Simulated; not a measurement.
Structure of liquid or glassy (it is in mid-quench) In16Sb4O34 (periodic cell): The frame is taken from the quench, at a set temperature of 1522 K (mean kinetic temperature of the ramp that ends there 1790 K), run with the CHGNet potential and a short-range wall. O atoms were pushed apart under 1.9 Å during the dynamics, to hinder bonds among them. The volume is set by the preparation, not predicted. It is a model cell: composition and starting density were chosen by hand, and all elements were melted together. Formal charges balance with In(III), Sb(V) and O(2−); were all Sb taken as Sb(III), 8 holes would be left over. Levels lie close to the Fermi energy in this frame, and no moments were tried. The stretch lasted under a few ps.

```
In8O17Sb2
1.0
    9.17663     0.00000     0.00000
    0.00000     9.17663     0.00000
    0.00000     0.00000     9.17663
In Sb O
16 4 34
Direct
  0.82527   0.48524   0.68542
  0.61339   0.12650   0.68883
  0.36873   0.64083   0.21914
  0.82544   0.07271   0.18715
  0.41149   0.28985   0.16571
  0.08818   0.62244   0.92155
  0.24798   0.08972   0.84837
  0.18790   0.75929   0.60242
  0.97913   0.10414   0.58001
  0.13484   0.94912   0.20657
  0.67006   0.44607   0.41652
  0.89110   0.92327   0.88280
  0.60922   0.83473   0.42869
  0.75003   0.47707   0.03209
  0.05183   0.33623   0.27973
  0.51088   0.58316   0.82337
  0.52008   0.94338   0.00941
  0.90098   0.68845   0.28939
  0.22115   0.40752   0.68344
  0.35405   0.13613   0.48582
  0.05260   0.56608   0.66340
  0.42114   0.14105   0.00584
  0.09992   0.23733   0.74185
  0.53606   0.50574   0.13463
  0.97094   0.55860   0.13286
  0.39271   0.23722   0.69523
  0.53231   0.02058   0.52886
  0.86750   0.64073   0.83665
  0.63392   0.60438   0.61684
  0.58292   0.74947   0.98631
  0.68583   0.64762   0.29770
  0.92999   0.84646   0.12523
  0.12171   0.82450   0.81404
  0.19863   0.00529   0.56988
  0.28708   0.11150   0.27679
  0.74702   0.28700   0.60413
  0.82764   0.84824   0.42621
  0.60321   0.95377   0.21587
  0.10735   0.77583   0.38518
  0.79684   0.30256   0.22070
  0.66995   0.40427   0.85799
  0.40914   0.77895   0.42967
  0.47672   0.32230   0.42224
  0.34598   0.55777   0.64164
  0.33254   0.85157   0.10851
  0.06668   0.09139   0.04162
  0.23427   0.46832   0.88115
  0.71830   0.05872   0.95342
  0.89567   0.52456   0.40453
  0.81682   0.03079   0.67855
  0.23749   0.43976   0.22130
  0.98967   0.12733   0.33142
  0.46435   0.96577   0.80173
  0.19627   0.30546   0.48895
```

Calculation: PBE, scalar-relativistic without spin-orbit coupling (plane waves to 420 eV, PAW). Sampling: the zone centre alone; Fermi-Dirac width 0.1 eV; no spin polarisation. One k-point is coarse where levels lie close to the Fermi energy, as here: forces can move by some tenths of an eV/Å on a denser mesh.

What static pressure (without the ions' kinetic part) does the frame have on this sampling and cutoff?

1.35 GPa

Give the DFT forces beside those of the CHGNet potential, and the mean absolute difference of the components.


| atom | Fx | Fy | Fz | Fx CHGNet | Fy CHGNet | Fz CHGNet |
|---|---|---|---|---|---|---|
| In1 | 0.16 | 0.29 | -0.41 | 0.22 | 0.03 | -0.44 |
| In2 | 1.14 | 2.09 | 4.19 | 0.79 | 1.78 | 3.73 |
| In3 | 0.11 | 1.15 | 1.11 | 0.46 | 1.18 | 1.05 |
| In4 | -2.16 | -0.16 | -0.73 | -1.89 | -0.19 | -0.71 |
| In5 | -0.03 | 1.40 | 1.66 | 0.07 | 1.16 | 1.46 |
| In6 | -2.06 | 0.95 | 0.38 | -1.66 | 0.61 | 0.25 |
| In7 | -0.18 | -0.49 | 0.40 | -0.06 | -0.31 | 0.51 |
| In8 | 0.84 | -0.01 | -1.65 | 0.79 | -0.16 | -1.58 |
| In9 | 2.75 | 1.90 | -3.02 | 2.41 | 1.72 | -2.61 |
| In10 | 1.23 | -0.16 | 0.74 | 1.08 | -0.10 | 0.46 |
| In11 | -0.55 | -1.11 | -0.13 | -0.47 | -0.90 | -0.28 |
| In12 | 0.51 | -0.71 | -0.20 | 0.51 | -0.67 | -0.16 |
| In13 | 1.76 | -0.50 | -0.33 | 1.95 | -0.83 | -0.24 |
| In14 | 1.83 | 0.83 | 4.40 | 1.76 | 0.86 | 3.91 |
| In15 | -1.13 | 1.12 | 0.31 | -1.19 | 0.99 | 0.36 |
| In16 | 0.44 | 0.42 | -1.07 | 0.69 | 0.45 | -0.95 |
| Sb17 | 0.41 | 1.06 | 1.72 | 0.19 | 0.92 | 1.49 |
| Sb18 | 0.76 | 4.27 | 0.63 | 0.19 | 4.61 | 0.85 |
| Sb19 | -2.30 | -2.52 | -1.84 | -2.44 | -2.76 | -1.71 |
| Sb20 | -0.80 | 1.88 | -1.11 | -0.60 | 2.09 | -0.74 |
| O21 | 1.37 | -1.83 | -0.34 | 1.62 | -1.54 | -0.46 |
| O22 | -0.26 | 0.11 | -0.30 | -0.30 | 0.26 | -0.17 |
| O23 | -1.06 | -0.32 | 0.85 | -0.84 | -0.35 | 0.84 |
| O24 | -1.22 | -1.74 | -0.33 | -1.48 | -1.91 | -0.40 |
| O25 | 0.05 | -0.78 | -1.59 | -0.15 | -0.66 | -1.38 |
| O26 | -0.77 | -0.03 | -0.23 | -1.00 | -0.07 | -0.53 |
| O27 | -1.84 | 0.00 | -2.54 | -1.93 | 0.38 | -2.22 |
| O28 | -0.16 | 1.13 | 2.75 | -0.34 | 1.52 | 2.82 |
| O29 | 0.36 | -0.08 | -0.31 | 0.33 | 0.01 | -0.17 |
| O30 | 0.42 | -2.37 | -1.41 | 0.48 | -2.27 | -1.34 |
| O31 | -0.56 | 0.08 | -1.08 | -0.30 | 0.06 | -1.22 |
| O32 | -0.32 | 0.10 | 0.33 | -0.37 | 0.18 | 0.28 |
| O33 | -0.13 | 1.28 | 0.65 | -0.33 | 1.39 | 0.55 |
| O34 | 0.17 | -0.19 | 0.60 | 0.25 | 0.15 | 0.44 |
| O35 | 1.13 | 0.51 | 1.52 | 1.17 | 0.61 | 1.51 |
| O36 | 1.22 | 1.23 | -1.72 | 1.08 | 1.19 | -1.71 |
| O37 | 1.03 | 0.30 | -0.25 | 1.60 | 0.43 | -0.41 |
| O38 | 0.89 | 1.22 | -0.86 | 0.73 | 1.20 | -1.11 |
| O39 | -0.90 | -0.59 | -2.05 | -0.89 | -0.61 | -1.70 |
| O40 | -0.28 | 1.03 | -0.99 | -0.35 | 1.01 | -0.89 |
| O41 | -1.84 | -0.59 | -2.20 | -2.00 | -0.59 | -1.92 |
| O42 | -3.41 | -2.09 | -0.89 | -3.75 | -2.06 | -0.92 |
| O43 | -0.16 | -1.07 | -1.61 | -0.36 | -1.37 | -1.41 |
| O44 | 2.08 | 3.04 | -0.52 | 2.05 | 2.89 | -0.52 |
| O45 | -0.57 | -0.95 | -0.35 | -0.33 | -0.66 | -0.43 |
| O46 | -0.03 | -0.14 | -1.61 | -0.12 | -0.41 | -1.43 |
| O47 | 1.62 | -0.60 | 2.49 | 1.25 | -0.57 | 2.37 |
| O48 | -0.36 | -0.81 | 0.77 | -0.10 | -0.66 | 0.86 |
| O49 | 1.34 | -3.66 | 2.63 | 1.58 | -3.80 | 2.58 |
| O50 | -0.79 | -3.08 | 2.56 | -0.63 | -3.10 | 2.41 |
| O51 | 1.21 | 0.68 | -0.91 | 1.16 | 0.69 | -0.95 |
| O52 | 0.40 | -1.19 | 1.87 | 0.48 | -1.23 | 1.66 |
| O53 | -0.77 | -0.36 | 0.21 | -0.76 | -0.31 | 0.39 |
| O54 | -0.59 | 0.04 | -0.21 | -0.26 | -0.27 | -0.04 |
(forces in eV/Å)
Mean absolute difference 0.159 eV/Å against an r.m.s. DFT component of 1.40 eV/Å.
